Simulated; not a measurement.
SiH3 on the 1x1 (10-10) surface of wurtzite GaN (cut with top plane Ga + N), one in a 2x1 cell, started at the site 'top Ga #2'

Host crystal: wurtzite GaN, with a band gap (PBE, scalar-relativistic without spin-orbit coupling).

Level of theory: r2SCAN, at the PBE geometry and the start's symmetry (plane waves to 500 eV, PAW).

Slab: 36 atoms, 9.3 Å thick at the start under the adsorbate (thin: gaps and levels are the slab's own); k 3x4x1, smearing 0.01 eV, dipole-corrected; single point; no symmetry held, on the structure that PBE left; spin-polarised, ending with about 0.5 μB a cell; orders that need a larger cell were not tried, no spin-orbit, no U, no dispersion correction. The program's check for a lower electronic state was not made. At the end it is bonded to N. In PBE it is, or lies within 0.03 eV of, the lowest of the starts that converged; the order may differ at this level.

| Quantity | Value |
|---|---|
| adsorption energy against SiH4(g) − ½ H2(g) at the same level | -0.68 eV |
| change of the step from the bottom to the top vacuum level, against the clean slab | -0.038 eV |
| height of the binding atom over the mean of the host atoms within 0.3 Å of the top one | 1.762 Å |
| magnetic moment of the cell | 0.50 μB |
| nearest host atoms of the binding atom | N at 1.79 Å, Ga at 3.02 Å, Ga at 3.15 Å |
| note | in the relaxation the adsorbate left its starting site by 1.6 Å |
| cost | about 10 core-minutes (a rough figure) |

A negative adsorption energy means that the adsorbate is more stable on the surface than in its reference.
